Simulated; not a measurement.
System: cubic perovskite TlCdF3. Method: BLYP (plane waves, PAW).

Settings: plane-wave cutoff 520 eV, 8×8×8 k mesh, Fermi–Dirac smearing 0.01 eV, scalar-relativistic PAW data made under PBE.

The cell is scaled about its equilibrium volume:

| V (Å³/atom) | P (GPa) | direct gap at Γ (eV) | smallest gap on the k mesh (eV) |
|---|---|---|---|
| 17.585 | 3.84 | 6.201 | 3.895 |
| 17.959 | 2.42 | 5.985 | 3.917 |
| 18.333 | 1.15 | 5.778 | 3.933 |
| 18.707 | 0.02 | 5.581 | 3.944 |
| 19.081 | -0.98 | 5.391 | 3.950 |
| 19.455 | -1.86 | 5.210 | 3.952 |
| 19.829 | -2.65 | 5.036 | 3.949 |

The fundamental gap (3.94 eV at the equilibrium volume, with added k points) lies elsewhere than Γ–Γ.

Note: the volume lies 10 % above that of the published cell.

Spin–orbit coupling is not included; with these elements it can move the gap by several tenths of an eV or more.
